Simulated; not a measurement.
Band offsets of ZnS less BeTe at a (111) junction, both in the zinc blende type on the lattice of BeTe, plain interfaces, from a 4/5 superlattice relaxed at PBE. Every level ran on that geometry; hybrids on coarser meshes.

Values marked by level come from PBE (plane waves to 420 eV, PAW); HSE06 (plane waves to 420 eV, PAW); HSE06 with spin-orbit coupling (plane waves to 420 eV, PAW). Geometries and values that name no level are of the first. Values not marked SOC have no spin–orbit coupling. Its k-point mesh 9×9×1, Fermi–Dirac width 0.01 eV. HSE06 ran on meshes of its own (6×6×2, 6×6×1); its edges and gaps are taken over the mesh and over extra points off it, mostly where PBE has its edges.

```csv
level,valence offset (eV),conduction offset (eV),alignment
PBE,-0.84,–,–
"HSE06 edges, PBE line-up",[?],[?],[?]
HSE06,[?],[?],–
HSE06+SOC,[?],[?],[?]
```

Q: Complete the blanks.

A: 
- HSE06 edges, PBE line-up, valence offset (eV): -1.09
- HSE06 edges, PBE line-up, conduction offset (eV): -1.05
- HSE06 edges, PBE line-up, alignment: type II
- HSE06, valence offset (eV): -1.15
- HSE06, conduction offset (eV): -1.11
- HSE06+SOC, valence offset (eV): -1.46
- HSE06+SOC, conduction offset (eV): -1.11
- HSE06+SOC, alignment: type II

Against the last row, PBE's valence offset differs by +0.62 eV (PBE less that row).
